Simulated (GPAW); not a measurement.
GPAW 25.7.0, DFT, PBE, plane waves, PAW datasets of gpaw-data 1.0.1: diamond, atoms displaced, 2 atoms. Basis and mesh were picked for this test and aren't claimed converged.

```yaml
cell: 2.52, 2.52, 2.52 Å; 60, 60, 60°
distance_to_the_nearest_atom: 1.48 to 1.48 Å
task: scf
mode.name: pw
mode.ecut: 500 eV
xc: PBE
k mesh: 10×10×10
kpts.gamma: true
occupations.name: fermi-dirac
occupations.width: 0.001 eV
convergence.density (electrons an electron): 1e-05
maxiter: 150
parallel.sl_auto: false
eigensolver.name: dav (default)
eigensolver.niter: 2 (default)
mixer.backend: pulay (default)
mixer.method: separate (default)
mixer.beta: 0.05 (default)
mixer.nmaxold: 5 (default)
mixer.weight: 50 (default)
convergence.eigenstates (eV² an electron): 4e-08 (default)
convergence.energy (eV an electron): 0.0005 (default)
k-points after symmetry: 504
bands: 8
electrons: 8
plane_waves: 302
coarse_grid: 14*14*14
symmetry_operations: 1
```

Hardware: AMD EPYC (Zen 5), 96 cores on 1 socket, no SMT, 12 L3 cache groups.

Wall times, medians of two to five repeats, each run alone on the node (launch to exit). Processes are pinned to neighbouring cores unless said otherwise. The build: conda-forge: Open MPI, OpenMP, OpenBLAS, FFTW, ScaLAPACK, ELPA; another build can shift the numbers. Scratch files lie in a memory file system.

First run (4 ranks, parallel.kpt = 4, parallel.band = 1, parallel.domain = 1, parallel.augment_grids = true, parallel.order = kdb (default)):

```
Timing:                              incl.     excl.
-----------------------------------------------------------
Forces:                              0.020     0.020   0.4%
Hamiltonian:                         0.008     0.000   0.0%
 Atomic:                             0.007     0.007   0.1%
  XC Correction:                     0.000     0.000   0.0%
 Calculate atomic Hamiltonians:      0.000     0.000   0.0%
 Communicate:                        0.000     0.000   0.0%
 Initialize Hamiltonian:             0.000     0.000   0.0%
 Poisson:                            0.000     0.000   0.0%
 XC 3D grid:                         0.001     0.001   0.0%
LCAO initialization:                 0.790     0.003   0.1%
 LCAO eigensolver:                   0.134     0.001   0.0%
  Calculate projections:             0.001     0.001   0.0%
  DenseAtomicCorrection:             0.002     0.002   0.0%
  Distribute overlap matrix:         0.000     0.000   0.0%
  Orbital Layouts:                   0.004     0.004   0.1%
  Potential matrix:                  0.120     0.120   2.4%
  Sum over cells:                    0.007     0.007   0.1%
 LCAO to grid:                       0.257     0.257   5.1%
 Set positions (LCAO WFS):           0.395     0.054   1.1%
  Basic WFS set positions:           0.000     0.000   0.0%
  Basis functions set positions:     0.000     0.000   0.0%
  P tci:                             0.069     0.069   1.4%
  ST tci:                            0.264     0.264   5.2%
  mktci:                             0.008     0.008   0.1%
PWDescriptor:                        0.022     0.022   0.4%
SCF-cycle:                           3.898     0.068   1.3%
 Davidson:                           3.442     0.971  19.1%
  Apply H:                           0.343     0.307   6.0%
   HMM T:                            0.037     0.037   0.7%
  Subspace diag:                     0.620     0.040   0.8%
   calc_h_matrix:                    0.441     0.088   1.7%
    Apply H:                         0.353     0.310   6.1%
     HMM T:                          0.043     0.043   0.9%
   diagonalize:                      0.094     0.094   1.9%
   rotate_psi:                       0.046     0.046   0.9%
  calc. matrices:                    1.171     0.486   9.6%
   Apply H:                          0.685     0.610  12.0%
    HMM T:                           0.075     0.075   1.5%
  diagonalize:                       0.272     0.272   5.4%
  rotate_psi:                        0.065     0.065   1.3%
 Density:                            0.203     0.000   0.0%
  Atomic density matrices:           0.029     0.029   0.6%
  Mix:                               0.012     0.012   0.2%
  Multipole moments:                 0.001     0.001   0.0%
  Pseudo density:                    0.162     0.162   3.2%
   Symmetrize density:               0.000     0.000   0.0%
 Hamiltonian:                        0.172     0.002   0.0%
  Atomic:                            0.138     0.138   2.7%
   XC Correction:                    0.000     0.000   0.0%
  Calculate atomic Hamiltonians:     0.004     0.004   0.1%
  Communicate:                       0.000     0.000   0.0%
  Poisson:                           0.001     0.001   0.0%
  XC 3D grid:                        0.028     0.028   0.6%
 Orthonormalize:                     0.012     0.002   0.0%
  calc_s_matrix:                     0.003     0.003   0.1%
  inverse-cholesky:                  0.002     0.002   0.0%
  projections:                       0.005     0.005   0.1%
  rotate_psi_s:                      0.001     0.001   0.0%
Set symmetry:                        0.006     0.006   0.1%
Other:                               0.327     0.327   6.4%
-----------------------------------------------------------
Total:                                         5.072 100.0%
```

Second run:

```
Timing:                              incl.     excl.
-----------------------------------------------------------
Forces:                              0.059     0.059   0.3%
Hamiltonian:                         0.010     0.000   0.0%
 Atomic:                             0.007     0.007   0.0%
  XC Correction:                     0.000     0.000   0.0%
 Calculate atomic Hamiltonians:      0.000     0.000   0.0%
 Communicate:                        0.000     0.000   0.0%
 Initialize Hamiltonian:             0.000     0.000   0.0%
 Poisson:                            0.000     0.000   0.0%
 XC 3D grid:                         0.003     0.003   0.0%
LCAO initialization:                 2.072     0.005   0.0%
 LCAO eigensolver:                   0.118     0.003   0.0%
  Calculate projections:             0.002     0.002   0.0%
  DenseAtomicCorrection:             0.009     0.009   0.1%
  Distribute overlap matrix:         0.005     0.005   0.0%
  Orbital Layouts:                   0.015     0.015   0.1%
  Potential matrix:                  0.058     0.058   0.3%
  Sum over cells:                    0.026     0.026   0.2%
 LCAO to grid:                       0.777     0.777   4.5%
 Set positions (LCAO WFS):           1.171     0.197   1.2%
  Basic WFS set positions:           0.000     0.000   0.0%
  Basis functions set positions:     0.000     0.000   0.0%
  P tci:                             0.278     0.278   1.6%
  ST tci:                            0.688     0.688   4.0%
  mktci:                             0.008     0.008   0.0%
PWDescriptor:                        0.038     0.038   0.2%
SCF-cycle:                          14.558     0.140   0.8%
 Davidson:                          13.599     2.965  17.3%
  Apply H:                           1.880     1.774  10.4%
   HMM T:                            0.107     0.107   0.6%
  Subspace diag:                     2.267     0.203   1.2%
   calc_h_matrix:                    1.362     0.398   2.3%
    Apply H:                         0.964     0.908   5.3%
     HMM T:                          0.056     0.056   0.3%
   diagonalize:                      0.511     0.511   3.0%
   rotate_psi:                       0.191     0.191   1.1%
  calc. matrices:                    4.638     2.786  16.3%
   Apply H:                          1.852     1.754  10.2%
    HMM T:                           0.098     0.098   0.6%
  diagonalize:                       1.151     1.151   6.7%
  rotate_psi:                        0.697     0.697   4.1%
 Density:                            0.589     0.000   0.0%
  Atomic density matrices:           0.099     0.099   0.6%
  Mix:                               0.011     0.011   0.1%
  Multipole moments:                 0.001     0.001   0.0%
  Pseudo density:                    0.478     0.477   2.8%
   Symmetrize density:               0.000     0.000   0.0%
 Hamiltonian:                        0.172     0.002   0.0%
  Atomic:                            0.140     0.140   0.8%
   XC Correction:                    0.000     0.000   0.0%
  Calculate atomic Hamiltonians:     0.003     0.003   0.0%
  Communicate:                       0.000     0.000   0.0%
  Poisson:                           0.000     0.000   0.0%
  XC 3D grid:                        0.026     0.026   0.2%
 Orthonormalize:                     0.059     0.009   0.1%
  calc_s_matrix:                     0.014     0.014   0.1%
  inverse-cholesky:                  0.013     0.013   0.1%
  projections:                       0.014     0.014   0.1%
  rotate_psi_s:                      0.008     0.008   0.0%
Set symmetry:                        0.006     0.006   0.0%
Other:                               0.377     0.377   2.2%
-----------------------------------------------------------
Total:                                        17.120 100.0%
```

### Question
Both blocks come from the same system on the same machine. Which change was made from the first run to the second?
A. parallel.kpt = 2, parallel.domain = 2
B. parallel.order = kbd
C. parallel.kpt = 4 by the program's choice (default), parallel.band = 1 by the program's choice (default), parallel.domain = 1 by the program's choice (default), parallel.augment_grids = false (default)
D. parallel.kpt = 1, parallel.band = 2, parallel.domain = 2

### Answer
D, parallel.kpt = 1, parallel.band = 2, parallel.domain = 2. The largest move is in the band solver (Davidson, Orthonormalize): 3.5 s to 14 s. What the program resolved moves too: domains from 1 x 1 x 1 to 2 x 1 x 1. The other changes gave 6.1 s (parallel.order = kbd), 6.2 s (parallel.kpt = 4 by the program's choice (default), parallel.band = 1 by the program's choice (default), parallel.domain = 1 by the program's choice (default), parallel.augment_grids = false (default)), 10 s (parallel.kpt = 2, parallel.domain = 2), against 18 s here and 6.1 s at first.
